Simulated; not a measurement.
Base system: AgBr in the rock salt structure (space group Fm-3m, No. 225).

```yaml
crystal:
  lattice:
    - [0.00000, 2.89239, 2.89239]
    - [2.89239, 0.00000, 2.89239]
    - [2.89239, 2.89239, 0.00000]
  atoms:
    - { symbol: Br, position: [0.00000, 0.00000, 0.00000] }
    - { symbol: Ag, position: [0.50000, 0.50000, 0.50000] }
```

Cartesian axes are those of the cell as printed.

All numbers come from DFT with r2SCAN, PAW potentials and a 500 eV plane-wave cutoff, without spin-orbit coupling.

One thing is altered: every lattice vector is stretched by 2.89 %, atoms relaxed at fixed cell.

**Question.** Predict the stress tensor and what it implies for the stiffness.

**Answer.** Stress of the strained cell less that of the base (GPa, compression positive):
```
  -3.10    0.00    0.00
   0.00   -3.10    0.00
   0.00    0.00   -3.10
```

Then B = −ΔP/(ΔV/V₀) with ΔV/V₀ = 0.0892 gives secant stiffness values (nonlinear terms included at this strain): B ≈ 35 GPa.

As a check, the harmonic strain energy −½ V₀ Δσ:ε is 20 meV/atom; the computed energy rise is 23 meV/atom.

Whether these cells are dynamically stable was not tested.
